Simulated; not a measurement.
The parent structure is Rb$_{2}$NaCrF$_{6}$ (space group Fm-3m, No. 225; a = 8.395 Å; ferromagnetic).

Computed with r2SCAN, no spin-orbit coupling, earlier PAW set.

Before the change:

```
Item                Result
-------------  -----------
Band gap           3.58 eV
Gap character  direct at X
```

It is then changed as follows: every lattice vector is stretched by 1.26 %, atoms relaxed at fixed cell.

Task: How does this affect the band gap and gap character?

Result: The band gap drops by 0.036 eV to 3.55 eV; the gap character remains direct at X.

The cells carry an imposed strain or load. Stability against distortions was not tested. No Hubbard U is applied and the magnetic state is the run's own (Rb2NaCrF6 ferromagnetic); other magnetic orders, which need larger cells, were not tried and can change the gap.
